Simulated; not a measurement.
Input of the mobility step, PBE, finite-displacement electron-phonon coupling, linearised Boltzmann equation, Si (Fd-3m). Condition of this run: hydrostatic pressure -5 GPa (the target of the relaxation).

Input:
```
crystal:
  lattice:
    - [0.0, 2.7948844134, 2.7948844134]
    - [2.7948844134, 0.0, 2.7948844134]
    - [2.7948844134, 2.7948844134, 0.0]
  atoms:
    - { symbol: Si, position: [0.0, 0.0, 0.0] }
    - { symbol: Si, position: [0.25, 0.25, 0.25] }
kpoints:
  mp_grid: { grid: [8, 8, 8] }
hamiltonian:
  xc: pbe
  pseudopotentials: { kind: paw }
scf:
  occupations: { method: fixed }
phonons:
  supercell: [4, 4, 4]
  carrier_mobility: { temperatures: [150, 200, 250, 300, 350, 400, 500, 600] }
```

An excerpt of its output:

```
--- Carrier mobility (electrons): potentials and phonons of a 4×4×4 supercell ---
  scattering by the run's harmonic phonons alone; scattering by impurities, by other carriers and their screening is left out, and so is spin–orbit coupling
  band edge at 6.0701 eV
  valley at (0.0000 0.0000 -0.5000), 4 points alike, 518.28 meV above the edge
  valley at (0.0000 0.4167 0.4167), 6 points alike, 0.00 meV above the edge
  a displaced site's charge and quadrupole, each over the dielectric constant: up to 0.000 e and 0.586 e·Å; the charges' sum missed by 0.093 e
  the run chose the mesh 96×96×96 (1.5 steps from a valley's bottom to the thermal energy of 150 K, as the couplings on a denser one leave too little of the memory); type phonons.carrier_mobility.mesh for another
  mobility, cm²/(V·s), of a tensor a third of its trace; what the velocities' spread within the cells of the mesh adds; mean energy transported, in kT; Lorenz number, in (k/e)²:
           mesh  steps/k_T     T (K)         cm⁻³     solution         MRTA        SERTA  in cells    energy    Lorenz
       96×96×96       1.50    150.00          few     5.6754e3     5.6475e3     5.3711e3    7.22 %     1.788     1.266
       96×96×96       1.73    200.00          few     2.9122e3     2.9017e3     2.7803e3    5.57 %     1.708     1.175
       96×96×96       1.94    250.00          few     1.7169e3     1.7122e3     1.6502e3    4.61 %     1.659     1.195
       96×96×96       2.12    300.00          few     1.1193e3     1.1169e3     1.0811e3    3.97 %     1.633     1.243
       96×96×96       2.29    350.00          few     7.8373e2     7.8240e2     7.5973e2    3.51 %     1.619     1.293
       96×96×96       2.45    400.00          few     5.7787e2     5.7705e2     5.6169e2    3.16 %     1.610     1.336
       96×96×96       2.74    500.00          few     3.4939e2     3.4901e2     3.4091e2    2.65 %     1.605     1.413
       96×96×96       3.00    600.00          few     2.3259e2     2.3239e2     2.2755e2    2.30 %     1.606     1.483
       48×48×48       0.75    150.00          few     5.9372e3     5.9097e3     5.7895e3   28.30 %     1.739     1.264
       48×48×48       0.87    200.00          few     2.9753e3     2.9650e3     2.9066e3   22.13 %     1.683     1.177
       48×48×48       0.97    250.00          few     1.7371e3     1.7325e3     1.7007e3   18.47 %     1.645     1.199
       48×48×48       1.06    300.00          few     1.1274e3     1.1251e3     1.1058e3   15.96 %     1.625     1.249
       48×48×48       1.15    350.00          few     7.8770e2     7.8642e2     7.7365e2   14.12 %     1.614     1.299
       48×48×48       1.23    400.00          few     5.8013e2     5.7935e2     5.7038e2   12.70 %     1.608     1.342
       48×48×48       1.37    500.00          few     3.5048e2     3.5012e2     3.4512e2   10.67 %     1.604     1.417
       48×48×48       1.50    600.00          few     2.3330e2     2.3310e2     2.3000e2    9.28 %     1.607     1.486
  SERTA leaves out what is scattered into a state
  not converged in the mesh: from the mesh of half the divisions the mobility moves by up to 4.61 %; 7.2 % of it stand in the velocities' spread within the cells; MRTA moves by up to 4.64 %
  the changes of the potential over all sites missed a rigid shift's by 0.01 % (the site terms' by 0.19 %)
  the long waves of the potentials, up to 0.487 1/Å, are read off 3 elongated supercells
  the phonons are corrected at the wavevectors of the elongated supercells: the repeat alone misses a frequency there by up to 7.96 %, and what leaves one of them out by up to 4.70 %
```

Scattering by harmonic phonons alone: no impurities, screening or carrier-carrier scattering, bands fixed at 0 K. From a coarser fine mesh the mobilities of the full solution and of MRTA move by up to 5 %, that of SERTA at 150 K by more. The mesh was bound by memory.
